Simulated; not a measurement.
Where the default PAW files enter, the runs use the earlier of the program's two default sets.

Here is the system:

```yaml
crystal:
  lattice:
    - [3.08864, 0.00000, 0.00000]
    - [-1.54432, 2.67484, 0.00000]
    - [1.54432, -0.89161, 2.52186]
  atoms:
    - { symbol: Al, position: [0.00000, 0.00000, 0.00000] }
    - { symbol: N, position: [0.75000, 0.25000, 0.75000] }
```

Space group of this cell: F-43m, zinc blende. The cell is taken as given.

All values below come from r2SCAN (plane waves, PAW).

The current runs along the normal of the first two printed vectors; no spin-orbit coupling. Scaled by the factor s: all lengths (ions clamped). Meshes 12×12×12 and 12×12 across the current in all rows.

| s | mean pressure (GPa) | slowest mid-gap decay constant κ (1/Å) |
|---|---|---|
| 0.98 | 14.6 | ? |
| 1.00 | 0.2 | 0.281 |
| 1.02 | -11.0 | 0.262 |

Take the slope of the slowest mid-gap decay constant κ against ln s from the two given rows, extrapolate to s = 0.98, and say what the run there gives.

Slope = (0.262 − 0.281) / ln 1.02 = -0.959 1/Å. The line gives 0.281 + (-0.959) × ln 0.98 = 0.300 1/Å. The run gives 0.299 1/Å, which agrees with the line within the rounding of the tabulated values.
